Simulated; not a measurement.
A stack in vacuum: Co-slab (√7×√7) on TaS2-1T (2×2), started at parallel, shifted by (2/3,1/3) (layers strained to one cell; started ferromagnetic); the local minimum reached from a spacing of 2.9 Å, and another start can end elsewhere.

Calculation: PBE+D3(BJ) (plane waves to 420 eV, PAW). No spin–orbit coupling; the geometry lies near a switch of the D3 term's coordination numbers. Its k-point mesh 6×6×1, Fermi–Dirac width 0.05 eV. A dipole correction is on.

Q: Predict its spacing and binding.

A: gap between facing atomic planes: 1.91 Å
step of the vacuum level across the stack (top less bottom): -0.33 eV
in-plane strain of Co-slab against the same thin slab relaxed alone: +3.4 %
interaction energy of the frozen layers: -122.6 meV/Å²
interaction energy without the D3 term at this geometry: -54.8 meV/Å²
work functions of the lower and upper faces: 5.20 and 4.88 eV
